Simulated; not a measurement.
The reference is TlBr in the CsCl type structure (space group Pm-3m, No. 221; a = 4.053 Å). Axes: x, y, z lie along the cube axes.

(Cell as relaxed with PBE.)

Levels (PAW, earlier PAW set): PBE (420 eV, no spin-orbit coupling); PBEsol (420 eV, no spin-orbit coupling).

Each level relaxes its own structure.

```tsv
base	PBE	PBEsol
volume per atom	33.29 Å³	29.99 Å³
lattice parameter a	7.659 bohr	7.397 bohr
band gap	2.00 eV	1.59 eV
```

Modification: a free-standing slab of 3 layers (6 atoms, 2 a layer) is cut normal to [110], with 15 Å of vacuum and the in-plane cell held at bulk.

| quantity | PBE | PBEsol |
|---|---|---|
| shift of the gap caused by the change | +0.03 eV | ___ |
| excess energy per area of both faces (slab less bulk energy over the cell's area: twice a surface energy) | 0.23 J/m² | ___ |
| band gap | 2.03 eV | ___ |
| smallest direct gap | 2.17 eV | ___ |
| shortest interatomic distance | 6.443 bohr | ___ |

Problem. Predict the PBEsol column.

Solution. 
- shift of the gap caused by the change, PBEsol: +0.12 eV
- excess energy per area of both faces (slab less bulk energy over the cell's area: twice a surface energy), PBEsol: 0.34 J/m²
- band gap, PBEsol: 1.71 eV
- smallest direct gap, PBEsol: 1.86 eV
- shortest interatomic distance, PBEsol: 6.226 bohr

PBE's shift of the gap caused by the change lies 0.09 eV below PBEsol's; PBE's excess energy per area of both faces lies 0.11 J/m² below PBEsol's; PBE's band gap lies 0.32 eV above PBEsol's; PBE's smallest direct gap lies 0.31 eV above PBEsol's; PBE's shortest interatomic distance lies 0.2177 bohr above PBEsol's (3.5 %). Neither level is exact; PBEsol is the comparison here, not a measurement.

The excess energy carries the mismatch between the slab's and the bulk's meshes. With Tl present, leaving out spin-orbit coupling can change the band edges. Stability against distortions was not tested.
